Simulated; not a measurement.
## Point defects in MoP

Consider a 20-atom supercell of MoP (space group P-6m2, No. 187) at its relaxed geometry.

```
MoP
1.0
    6.41286     0.00000    -3.17397
   -3.20643     5.55370     0.00000
    3.20643     0.00000     6.34795
Mo P
10 10
Direct
  0.00000   0.00000   0.00000
  0.00000   0.50000   0.00000
  0.40000   0.00000   0.20000
  0.20000   0.00000   0.60000
  0.40000   0.50000   0.20000
  0.20000   0.50000   0.60000
  0.80000   0.00000   0.40000
  0.60000   0.00000   0.80000
  0.80000   0.50000   0.40000
  0.60000   0.50000   0.80000
  0.16667   0.16667   0.33333
  0.16667   0.66667   0.33333
  0.56667   0.16667   0.53333
  0.36667   0.16667   0.93333
  0.56667   0.66667   0.53333
  0.36667   0.66667   0.93333
  0.96667   0.16667   0.73333
  0.76667   0.16667   0.13333
  0.96667   0.66667   0.73333
  0.76667   0.66667   0.13333
```

One neutral defect a cell, atoms relaxed at fixed cell.

All numbers come from Kohn–Sham DFT with the PBEsol functional, run with PAW and 420 eV plane waves, without spin-orbit coupling, earlier PAW set.

| case | largest displacement of a host atom from its site in the perfect cell | pressure | energy gained by relaxation |
|---|---|---|---|
| perfect supercell | – | 0.0 GPa | – |
| Li interstitial (started 2.01 Å from the nearest host atom) | [?] | [?] | – |
| S on a P site, symmetric start | 0.01 Å | -0.2 GPa | 0.01 eV |
| N on a P site, symmetric start | 0.12 Å | -6.8 GPa | 0.49 eV |
| Si on a P site, symmetric start | 0.03 Å | 1.1 GPa | 0.07 eV |
| P vacancy, symmetric start | 0.07 Å | -4.3 GPa | 0.16 eV |

Problem. Some entries are withheld; estimate them.

Solution. 
- Li interstitial (started 2.01 Å from the nearest host atom), largest displacement of a host atom from its site in the perfect cell: 0.15 Å
- Li interstitial (started 2.01 Å from the nearest host atom), pressure: 6.2 GPa

In so small a cell the defect repeats every few ångströms: this is an ordered compound, not a dilute defect. A symmetric start means that the host atoms began on their perfect-crystal sites; in this skewed supercell such a defect has no symmetry left (space group P1). The interstitial started slightly shaken. All final runs are without spin polarisation. An odd electron count without spin: LiMo10P10, Mo10P9S, Mo10SiP9 and Mo10P9.
